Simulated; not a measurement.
**The (111) surface of cubic HfO2 (a high-symmetry phase, unstable at 0 K and held by its symmetry) in its 1x1 cell (cut with top plane O, bottom plane O), outermost plane spacing 0.74 Å in the ideal cut**

Level of theory: HSE06, at the PBE geometry (plane waves to 420 eV, PAW).

Slab: 15 atoms, Hf5O10, 13.2 Å thick at the start; k 5x5x1, smearing 0.025 eV, dipole-corrected; single point; on the structure that PBE left under its start's symmetry; no spin, no spin-orbit, no U.

```
Item                                                                                 Result
-------------------------------------------------------------------  ----------------------
surface energy (mean of both faces)                                               1.07 J/m²
ionisation potential (bulk valence edge below the top vacuum level)                 7.79 eV
electron affinity (the ionisation potential less the bulk band gap)                 2.37 eV
gap of the slab on its k-mesh                                                       5.71 eV
highest filled level below the top vacuum level                                     7.88 eV
cost                                                                 roughly 5 core-minutes
```
